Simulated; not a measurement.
A self-consistent single point of zinc-blende GaN (2 atoms in the cell; one atom moved off its site lowers the symmetry to R3m) with the unnamed code.

Method of the run: PBE (plane waves, PAW; the unnamed code).

The change in words: lattice scaled by 0.98; kpoints.mp_grid.grid: 9 9 9 → 5 5 5. Reference geometry:
```yaml
crystal:
  lattice:
    - [0.00000, 2.24870, 2.24870]
    - [2.24870, 0.00000, 2.24870]
    - [2.24870, 2.24870, 0.00000]
  atoms:
    - { symbol: Ga, position: [0.00642, 0.00642, 0.00642] }
    - { symbol: N, position: [0.25000, 0.25000, 0.25000] }
```

Reference input (self-consistent single point, DFT, PBE, plane waves, default PAW files): basis.ecutwfc = 30.9 Ry; kpoints.mp_grid.grid = 9 9 9; hamiltonian.xc = pbe; hamiltonian.pseudopotentials = {kind: paw} (the program's default PAW files); scf.occupations.method = fermi_dirac; scf.occupations.width = 0.0015 Ry. This run's input differs from it in these lines:

Unnamed-code input:
```diff
@@ -2,5 +2,5 @@
   lattice:
-    - [0.000000, 2.248700, 2.248700]
-    - [2.248700, 0.000000, 2.248700]
-    - [2.248700, 2.248700, 0.000000]
+    - [0.000000, 2.203726, 2.203726]
+    - [2.203726, 0.000000, 2.203726]
+    - [2.203726, 2.203726, 0.000000]
   atoms:
@@ -12,3 +12,3 @@
   mp_grid:
-    grid: [9, 9, 9]
+    grid: [5, 5, 5]
 hamiltonian:
```

Log, with long lists cut:

```
SCF iter   1: F=—  HF=-4167.750820 eV  |F-HF|=—  |Δ(HF+E_count)|=         —  Δρ=1.40e-3  dr2=3.42e-4  ethr=1.77e-3  ⟨swp⟩=5.3  Hψ=1342  notcnv=0
all-band conjugate gradients solve this SCF's bands
preconditioner: auto → none
SCF iter   2: F=—  HF=-4167.751074 eV  |F-HF|=—  |Δ(HF+E_count)|=   2.54e-4  Δρ=4.99e-4  dr2=4.17e-5  ethr=1.90e-6  ⟨swp⟩=2.0  Hψ=588  notcnv=0
SCF iter   3: F=—  HF=-4167.751129 eV  |F-HF|=—  |Δ(HF+E_count)|=   5.45e-5  Δρ=1.81e-4  dr2=3.39e-6  ethr=2.32e-7  ⟨swp⟩=2.4  Hψ=394  notcnv=0
SCF iter   4: F=—  HF=-4167.751132 eV  |F-HF|=—  |Δ(HF+E_count)|=   3.01e-6  Δρ=4.36e-5  dr2=2.05e-7  ethr=1.88e-8  ⟨swp⟩=2.1  Hψ=414  notcnv=0
iter 5 did not close the SCF: its close was put off for the readings that it lacked (scf_convergence_deferred on its scf_iter line)
SCF iter   5: F=-4167.751132 eV  HF=-4167.751132 eV  |F-HF|=1.15e-8  |Δ(HF+E_count)|=   4.78e-7  Δρ=1.03e-5  dr2=8.39e-9  ethr=1.14e-9  ⟨swp⟩=2.0  Hψ=418  notcnv=0
SCF iter   6: F=-4167.751132 eV  HF=-4167.751132 eV  |F-HF|=2.06e-10  |Δ(HF+E_count)|=   1.41e-8  Δρ=1.14e-6  dr2=8.59e-11  ethr=4.66e-11  ⟨swp⟩=1.5  Hψ=758  notcnv=0
SCF 1 converged in 6 iterations: F = -4167.751132 eV  dr2 = 8.59e-11
Free energy (F): -4167.751132 eV
Internal energy: -4167.751132 eV  (E = F + TS)
E sigma→0 (E₀):  -4167.751132 eV
Fermi energy:    11.824939 eV
--- Forces (eV/Å), atoms counted from 1 ---
  atom   1  Ga    -0.48634118    -0.48634118    -0.48634118
  atom   2  N      0.48634193     0.48634193     0.48634193
--- Stress (GPa, compression-positive) ---
       20.295270       2.975549       2.975549
        2.975549      20.295270       2.975549
        2.975549       2.975549      20.295270
  P = ⅓ Tr σ = 20.2953 GPa (202.953 kbar)
  The stress holds the Pulay correction. Without it, at fixed plane waves, as pw.x and ABINIT print it: P = 19.7594 GPa
```

The run converged in 6 iterations. Against the reference run the free energy goes up by 62.3 meV/atom, the pressure goes from 6.57 to 20.30 GPa, the largest force goes from 0.719 to 0.842 eV/Å and the gap on the mesh goes from 1.703 to 2.088 eV.

The starting cell has typed, rounded lattice constants, without a prior relaxation at this level. Its lattice was rescaled by up to half a per cent. One atom was moved a little off its site on purpose. For this run, on top of that: lattice scaled by 0.98. With a pressure of about 20 GPa the cell is away from its equilibrium volume at this level. The unnamed code's pressure includes its estimate of the finite-basis (Pulay) stress. Without the estimate this run gives 19.76 GPa.
